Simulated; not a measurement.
Starting structure for Co on a Mo site (surface) in a 3x3 cell of the 1x1 (110) surface of bcc Mo.

```yaml
crystal:
  lattice:
    - [8.21205, 0.00000, 0.00000]
    - [-2.73735, 7.74239, 0.00000]
    - [0.00000, 0.00000, 26.00000]
  atoms:
    - { symbol: Mo, position: [0.16667, 0.16667, 0.37429] }
    - { symbol: Mo, position: [0.16667, 0.50000, 0.37429] }
    - { symbol: Mo, position: [0.16667, 0.83333, 0.37429] }
    - { symbol: Mo, position: [0.50000, 0.16667, 0.37429] }
    - { symbol: Mo, position: [0.50000, 0.50000, 0.37429] }
    - { symbol: Mo, position: [0.50000, 0.83333, 0.37429] }
    - { symbol: Mo, position: [0.83333, 0.16667, 0.37429] }
    - { symbol: Mo, position: [0.83333, 0.50000, 0.37429] }
    - { symbol: Mo, position: [0.83333, 0.83333, 0.37429] }
    - { symbol: Mo, position: [0.00000, 0.00000, 0.45665] }
    - { symbol: Mo, position: [0.00000, 0.33333, 0.45665] }
    - { symbol: Mo, position: [0.00000, 0.66667, 0.45665] }
    - { symbol: Mo, position: [0.33333, 0.00000, 0.45665] }
    - { symbol: Mo, position: [0.33333, 0.33333, 0.45665] }
    - { symbol: Mo, position: [0.33333, 0.66667, 0.45665] }
    - { symbol: Mo, position: [0.66667, 0.00000, 0.45665] }
    - { symbol: Mo, position: [0.66667, 0.33333, 0.45665] }
    - { symbol: Mo, position: [0.66667, 0.66667, 0.45665] }
    - { symbol: Mo, position: [0.16667, 0.16667, 0.54335] }
    - { symbol: Mo, position: [0.16667, 0.50000, 0.54335] }
    - { symbol: Mo, position: [0.16667, 0.83333, 0.54335] }
    - { symbol: Mo, position: [0.50000, 0.16667, 0.54335] }
    - { symbol: Mo, position: [0.50000, 0.50000, 0.54335] }
    - { symbol: Mo, position: [0.50000, 0.83333, 0.54335] }
    - { symbol: Mo, position: [0.83333, 0.16667, 0.54335] }
    - { symbol: Mo, position: [0.83333, 0.50000, 0.54335] }
    - { symbol: Mo, position: [0.83333, 0.83333, 0.54335] }
    - { symbol: Co, position: [0.00000, 0.00000, 0.62571] }
    - { symbol: Mo, position: [0.00000, 0.33333, 0.62571] }
    - { symbol: Mo, position: [0.00000, 0.66667, 0.62571] }
    - { symbol: Mo, position: [0.33333, 0.00000, 0.62571] }
    - { symbol: Mo, position: [0.33333, 0.33333, 0.62571] }
    - { symbol: Mo, position: [0.33333, 0.66667, 0.62571] }
    - { symbol: Mo, position: [0.66667, 0.00000, 0.62571] }
    - { symbol: Mo, position: [0.66667, 0.33333, 0.62571] }
    - { symbol: Mo, position: [0.66667, 0.66667, 0.62571] }
```

Level of theory: PBE (plane waves to 420 eV, PAW).

Slab: 36 atoms, 6.5 Å thick at the start (thin: gaps and levels are the slab's own); k 4x4x1, smearing 0.1 eV, dipole-corrected; 9 atoms held, the rest relaxed; start symmetry kept, larger cells not searched; spin-polarised, no spin-orbit, no U. Held atoms (counted from 1): 1, 2, 3, 4, 5, 6, 7, 8, 9.

Task: Which atoms move most when this structure relaxes, how far, and what energy is gained?

Result: the energy falls by 0.11 eV. The run ends with a moment of 1.4 μB a cell. Moves over a fifth of the largest (Å, atoms counted from 1):

```csv
atom,Δx,Δy,Δz
Co28,0.00,0.00,-0.19
Mo32,-0.01,-0.02,-0.04
Mo36,0.01,0.02,-0.04
```

Path of the relaxation:

| step | E − E_final (eV) | largest force component (eV/Å) |
|---|---|---|
| 1 | 0.107 | 0.717 |
| 2 | 0.044 | 0.382 |
| 3 | 0.005 | 0.071 |
| 4 | 0.002 | 0.038 |
| 5 | 0.001 | 0.044 |
| 6 | 0.000 | 0.004 |
